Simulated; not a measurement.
**One structure in several materials: (110) film, 7 layers, bare**

The numbers are results of PBE (plane waves to 420 eV, PAW), not measurements.

Model cells with vacuum, each cut from its own PBE crystal and relaxed in the symmetry of the start; in-plane lattice held, smallest surface cell. Spin was allowed only where a name says so.

Spin-orbit coupling is left out.

```csv
material,work function (eV)
Ca (fcc),2.79
Pt (fcc),…
Al (fcc),4.02
Pb (fcc),…
```

Question: What belongs in the gaps?

Answer: 
- Pt (fcc), work function (eV): 5.22
- Pb (fcc), work function (eV): 3.67
